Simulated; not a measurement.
System: interstitial Cu in chalcopyrite CuInS2 (charge state +1). Method: PBE, PAW (plane waves to 420 eV).

64-site cell at the relaxed PBE lattice, one k-point at (0.250, 0.250, 0.250), smearing 0.05 eV, spin-restricted, no finite-size correction. Static, classical nuclei. PBE gaps are too small, and in this host the defect's levels may merge with the bands. The charge state is imposed; whether it is stable for some Fermi level was not computed. Sites that were not tried may lie lower. The start lies 0.041 eV above the lowest site run (PBE).

Barriers: single points on a 2×2×2 k-point mesh shifted by half a step at the bands' geometries.

The step: a concerted move, in which Cu travels most. Atoms about the jump, Cartesian Å from the middle of the jump, before and after:

```json
[
 {"atom": "Cu1", "x0": "-0.14", "y0": "0.52", "z0": "-0.58", "x1": "0.14", "y1": "-0.52", "z1": "0.58"},
 {"atom": "S2", "x0": "-1.53", "y0": "-1.05", "z0": "-0.16", "x1": "-1.68", "y1": "-0.65", "z1": "-0.60"},
 {"atom": "S3", "x0": "1.28", "y0": "2.07", "z0": "-0.17", "x1": "1.15", "y1": "1.91", "z1": "-0.34"},
 {"atom": "Cu4", "x0": "-0.12", "y0": "0.51", "z0": "-2.99", "x1": "-0.06", "y1": "0.59", "z1": "-1.79"},
 {"atom": "Cu5", "x0": "-0.07", "y0": "-2.35", "z0": "1.12", "x1": "0.19", "y1": "-2.83", "z1": "1.38"},
 {"atom": "In6", "x0": "2.75", "y0": "0.48", "z0": "1.13", "x1": "2.83", "y1": "0.58", "z1": "1.02"},
 {"atom": "S7", "x0": "1.27", "y0": "-1.07", "z0": "2.46", "x1": "1.30", "y1": "-0.99", "z1": "2.42"},
 {"atom": "S8", "x0": "1.43", "y0": "-0.92", "z0": "-3.36", "x1": "1.27", "y1": "-0.73", "z1": "-3.16"},
 {"atom": "In9", "x0": "-3.02", "y0": "0.53", "z0": "1.14", "x1": "-3.07", "y1": "0.60", "z1": "1.08"},
 {"atom": "Cu10", "x0": "-0.20", "y0": "3.34", "z0": "1.13", "x1": "-0.14", "y1": "3.29", "z1": "1.05"}
]
```

**Question.** Give the saddle-point geometry and the barrier.

**Answer.** 
| atom | x | y | z |
|---|---|---|---|
| Cu1 | 0.05 | 0.09 | -0.27 |
| S2 | -1.68 | -1.17 | -0.12 |
| S3 | 1.18 | 1.95 | -0.27 |
| Cu4 | 0.13 | 0.80 | -2.56 |
| Cu5 | -0.03 | -2.29 | 1.10 |
| In6 | 2.78 | 0.50 | 1.11 |
| S7 | 1.30 | -1.04 | 2.47 |
| S8 | 1.38 | -0.84 | -3.28 |
| In9 | -3.06 | 0.54 | 1.13 |
| Cu10 | -0.17 | 3.32 | 1.09 |
It lies 0.070 eV above the start and 0.11 eV above the end. The saddle point's order was not checked.
